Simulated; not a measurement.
Band offset of CaS/LiBr (001) on CaS by the potential line-up, from a (001) superlattice of 6 layers of CaS and 6 of LiBr (both in the rock salt type), in-plane lattice that of CaS; the cell holds Ca6S6Li6Br6. Offsets are the edge of LiBr less that of CaS.

Levels used, each named beside its values: PBE (plane waves to 420 eV, PAW); HSE06 (plane waves to 420 eV, PAW). Geometries and values that name no level are of the first. Scalar-relativistic, without spin–orbit coupling; PBE gaps are too small against experiment. Its k-point mesh 6×6×1, Fermi–Dirac width 0.01 eV. HSE06 ran on meshes of its own (5×5×4); its edges and gaps are taken over the mesh and over extra points off it, mostly where PBE has its edges.

| quantity (eV) | CaS | LiBr |
|---|---|---|
| valence edge over the bulk's mean potential (HSE06) | 2.030 | -0.381 |
| conduction edge over the same (HSE06) | 5.464 | 5.503 |

In the superlattice the mean electrostatic potential energy in LiBr lies +1.395 eV against that in CaS (PBE).

**Question.** Work out the offsets and the type of alignment.

**Answer.** Valence: -0.381 − (2.030) + (+1.395) = -1.02 eV. Conduction: 5.503 − (5.464) + (+1.395) = +1.43 eV. The junction is type I (straddling).
